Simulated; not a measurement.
**Na2S, pressure series**

Base system: Na₂S in the anti-fluorite structure (space group Fm-3m, No. 225).

```yaml
crystal:
  lattice:
    - [0.00000, 3.28397, 3.28397]
    - [3.28397, 0.00000, 3.28397]
    - [3.28397, 3.28397, 0.00000]
  atoms:
    - { symbol: Na, position: [0.25000, 0.25000, 0.25000] }
    - { symbol: Na, position: [0.75000, 0.75000, 0.75000] }
    - { symbol: S, position: [0.00000, 0.00000, 0.00000] }
```

Cell and atoms are relaxed at each pressure.

The values are results of PBE, spin-orbit coupling left out, not measurements.

| P (GPa) | V (Å³/atom) |
|---|---|
| -2.00 | 25.717 |
| -1.00 | 24.543 |
| 0.30 | 23.366 |
| 0.70 | 23.058 |
| 1.51 | 22.497 |
| 3.01 | 21.609 |
| 5.00 | 20.661 |
| 10.00 | 18.928 |

**Question.** Fit a third-order Birch–Murnaghan equation of state.

**Answer.** Least squares on P(V) = (3B₀/2)[(V₀/V)^(7/3) − (V₀/V)^(5/3)]·[1 + (3/4)(B₀′ − 4)((V₀/V)^(2/3) − 1)] gives V₀ = 23.61 Å³/atom, B₀ = 28 GPa and B₀′ = 4.3.

Between the base and pressure 3 GPa the gap moves from 2.45 eV to 2.75 eV, a mean slope of 100 meV/GPa.

Load acts through the strain it causes; cell and atoms are relaxed under it. No phonon test of stability was made. No other phases were tried under pressure.
